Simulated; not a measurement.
Electron-phonon data for RhSi (P2_13)

Given:

```
RhSi
1.0
    4.67240     0.00000     0.00000
    0.00000     4.67240     0.00000
    0.00000     0.00000     4.67240
Si Rh
4 4
Direct
  0.15790   0.34210   0.65790
  0.34210   0.65790   0.15790
  0.65790   0.15790   0.34210
  0.84210   0.84210   0.84210
  0.84741   0.65259   0.34741
  0.65259   0.34741   0.84741
  0.34741   0.84741   0.65259
  0.15259   0.15259   0.15259
```

All values below come from PBEsol, DFPT electron-phonon coupling, linearised Boltzmann equation (plane waves, PAW, scalar-relativistic). Geometry: relaxed with this functional, without spin-orbit coupling.

| Quantity | Result |
|---|---|
| resistivity at 300 K | 62 μΩ·cm |
| Hall coefficient at 300 K | -540 ×10⁻¹¹ m³/C |

A metal at this level (no band gap). Only scattering by harmonic phonons is included (no impurities, grain boundaries, electron-electron scattering or thermal expansion). Spin-orbit coupling is left out. Few carriers conduct, so the values hang on small band overlaps. Halving the electron mesh (20x20x20) moves the resistivity by up to 6 % at 300 K and the Hall coefficient by up to 22 %, so the latter is rough. Smearing 0.20 eV; phonons on a 3x3x3 q mesh, which this run doesn't test and which matters most at low temperature.

Computed structure with no diffraction record at hand here (it may be known, metastable or hypothetical): RhSi (P2_13).
